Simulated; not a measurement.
Hypothetical anatase PtCl2, element substitutions

Base system: PtCl$_{2}$ in the anatase structure (space group I4_1/amd, No. 141; a = 5.203 Å, c = 10.124 Å; a hypothetical phase, not in the database extracts checked).

Each row replaces one element on all its sites; cell and atoms are relaxed.

Computed with PBE (PAW, without spin-orbit coupling).

```csv
change,c/a ratio,volume per atom
base,1.946,22.84 Å³
Pt → Re,2.501,21.51 Å³
Cl → I,___,___
Cl → F,1.950,16.69 Å³
```

Task: What belongs in the blanks?

Result: 
- Cl → I, c/a ratio: 1.973
- Cl → I, volume per atom: 31.77 Å³

No phonon test of stability was made. As relaxed here, ReCl2, PtI2 and PtF2 are hypothetical phases, not in the database extracts checked. No Hubbard U is applied, and correlation can decide whether such a compound is a metal. All final runs are without spin polarisation. ReCl2 changed its c/a ratio markedly on relaxing but kept the space group I4_1/amd and the anatase structure type. ReCl2 and PtF2 have a high density of states at the Fermi level and may be magnetic at this level.
